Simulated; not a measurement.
BP (F-43m), PBEsol with spin-orbit coupling, rigid bands: N_c = 4.16e19 cm⁻³ at 300 K and an electron conductivity mass of 0.329 mₑ.

For 1e16 electrons per cm³ at 300 K, place the Fermi level, estimate the Seebeck coefficient of a parabolic band with constant τ, and give mobility and conductivity for τ = 5 fs.

The level lies k_BT ln(N_c/n) = 0.215 eV below the conduction-band minimum. S ≈ −(k_B/e)[ln(N_c/n) + 5/2] = -934 μV/K, against -929 μV/K from the full bands (mean over directions). μ = eτ/m = 26.7 cm²/(V·s) and σ = neμ = 0.0428 S/cm. τ is assumed, not computed.

Band transport and this doping are assumed; polarons and phonon drag are left out.
